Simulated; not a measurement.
Start of a relaxation of (AlAs)3/(InAs)7 zinc blende (110) superlattice on AlAs:

```xyz
20
Lattice="4.0512 0.0000 0.0000 0.0000 5.7272 0.0000 0.0000 0.0000 22.1912" Properties=species:S:1:pos:R:3 pbc="T T T"
Al     0.0000     0.0000     0.0000
As     2.0256     1.4318     0.0000
Al     2.0256     2.8636     2.0256
As     0.0000     4.2954     2.0256
Al     0.0000     0.0000     4.0512
As     2.0256     1.4318     4.0512
In     2.0256     2.8636     6.2151
As     0.0000     4.2954     6.2151
In     0.0000     0.0000     8.5171
As     2.0256     1.4318     8.5171
In     2.0256     2.8636    10.8192
As     0.0000     4.2954    10.8192
In     0.0000     0.0000    13.1212
As     2.0256     1.4318    13.1212
In     2.0256     2.8636    15.4233
As     0.0000     4.2954    15.4233
In     0.0000     0.0000    17.7253
As     2.0256     1.4318    17.7253
In     2.0256     2.8636    20.0274
As     0.0000     4.2954    20.0274
```

These are PBE (plane waves to 420 eV, PAW) values and carry that method's errors. Scalar-relativistic, without spin–orbit coupling. Its k-point mesh 8×6×2, Fermi–Dirac width 0.01 eV.

Held fixed: cell quantities a, b, angles; free forces relaxed under 0.02 eV/Å.

**Question.** What does it relax into, and how much energy is released?

**Answer.** The energy falls by 0.940 eV, and the end has space group Pmm2, which the start had and the run cannot lower.

```xyz
20
Lattice="4.0512 0.0000 0.0000 0.0000 5.7272 0.0000 0.0000 0.0000 22.3126" Properties=species:S:1:pos:R:3 pbc="T T T"
Al     0.0000    -0.0687     0.0253
As     2.0256     1.3205     0.0542
Al     2.0256     2.7875     2.0367
As     0.0000     4.1981     2.0367
Al     0.0000    -0.0687     4.0480
As     2.0256     1.3205     4.0191
In     2.0256     2.8023     6.2147
As     0.0000     4.4223     6.1807
In     0.0000    -0.0481     8.5195
As     2.0256     1.5564     8.5461
In     2.0256     2.8215    10.8687
As     0.0000     4.4233    10.8575
In     0.0000    -0.0458    13.1930
As     2.0256     1.5548    13.1930
In     2.0256     2.8215    15.5173
As     0.0000     4.4233    15.5285
In     0.0000    -0.0481    17.8665
As     2.0256     1.5564    17.8399
In     2.0256     2.8023    20.1712
As     0.0000     4.4223    20.2053
```
